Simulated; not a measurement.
ZnSe: response to strain

Consider ZnSe in the zinc blende structure (space group F-43m, No. 216; a = 5.733 Å). Axes: x, y, z lie along the cube axes.

Strains are applied to the cell and any free atomic positions relax; under biaxial strain the out-of-plane vector relaxes too.

Level of theory: PBE, no spin-orbit coupling.

| case | band gap | space group | electron mass |
|---|---|---|---|
| base | 1.15 eV | F-43m (No. 216) | 0.090 mₑ (at Γ) |
| biaxial strain −1.58 %, plane normal [001], relaxed out of plane | 1.16 eV | I-4m2 (No. 119) | 0.092 mₑ (at Γ) |
| biaxial strain +0.85 %, plane normal [110], relaxed out of plane | 1.06 eV | Imm2 (No. 44) | 0.087 mₑ (at Γ) |
| isotropic strain −1.54 % | ? | F-43m (No. 216) | ? |
| isotropic strain −0.49 % | 1.21 eV | F-43m (No. 216) | 0.093 mₑ (at Γ) |
| isotropic strain +0.87 % | 1.05 eV | F-43m (No. 216) | 0.084 mₑ (at Γ) |
| isotropic strain +3.34 % | 0.78 eV | F-43m (No. 216) | ? |
| uniaxial strain ε_yy = −1.76 % | 1.18 eV | I-4m2 (No. 119) | 0.093 mₑ (at Γ) |
| uniaxial strain ε_zz = −4.05 % | ? | I-4m2 (No. 119) | 0.097 mₑ (at Γ) |
| tensor shear ε_yz = +2.84 % | 0.97 eV | Imm2 (No. 44) | – |

Task: Complete the table.

Result: 
- isotropic strain −1.54 %, band gap: 1.34 eV
- isotropic strain −1.54 %, electron mass: 0.099 mₑ (at Γ)
- isotropic strain +3.34 %, electron mass: 0.069 mₑ (at Γ)
- uniaxial strain ε_zz = −4.05 %, band gap: 1.22 eV

A biaxial case was relaxed in a doubled cell and then solved in the primitive one. Masses are band curvatures over ±0.01 Å⁻¹ around the edge. No phonon test of stability was made.
